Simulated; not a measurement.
# A computed series for Bi2Se3: thickness series

Start from Bi2Se3 in the Bi2Te3 type structure (space group R-3m, No. 166).

```cif
data_Bi6Se9
_chemical_formula_sum 'Bi6 Se9'
_space_group_name_H-M_alt 'R-3m :H'
_space_group_IT_number 166
_space_group_name_Hall '-R 3 2"'
_cell_length_a 4.14431
_cell_length_b 4.14431
_cell_length_c 28.44802
_cell_angle_alpha 90.000
_cell_angle_beta 90.000
_cell_angle_gamma 120.000
loop_
_atom_site_label
_atom_site_type_symbol
_atom_site_symmetry_multiplicity
_atom_site_Wyckoff_symbol
_atom_site_fract_x
_atom_site_fract_y
_atom_site_fract_z
_atom_site_occupancy
Bi1 Bi 6 c 0.00000 0.00000 0.40087 1
Se1 Se 3 a 0.00000 0.00000 0.00000 1
Se2 Se 6 c 0.00000 0.00000 0.21052 1
```
(The calculation used a cell of 5 atoms; values per cell refer to that cell.)

Free-standing slabs (5 atom(s) a layer) normal to the stacking axis with 15 Å of vacuum; in-plane cell relaxed.

Levels (PAW): PBE-D3(BJ) (420 eV, without spin-orbit coupling); PBEsol-D3(BJ) (420 eV, without spin-orbit coupling).

The base cell above is that of PBE-D3(BJ); each level relaxes its own structures.

| case | in-plane lattice parameter a, PBE-D3(BJ) | in-plane lattice parameter a, PBEsol-D3(BJ) |
|---|---|---|
| 1 layer | 4.125 Å | 4.058 Å |
| 2 layers | 4.134 Å | (withheld) |
| 3 layers | 4.137 Å | (withheld) |

Problem. Complete the table.

Solution. 
- 2 layers, in-plane lattice parameter a, PBEsol-D3(BJ): 4.068 Å
- 3 layers, in-plane lattice parameter a, PBEsol-D3(BJ): 4.073 Å

PBE-D3(BJ) lies above PBEsol-D3(BJ) in every row, by 0.065 Å to 0.066 Å. They put the cases in the same order.

Whether these cells are dynamically stable was not tested. All final runs are without spin polarisation.
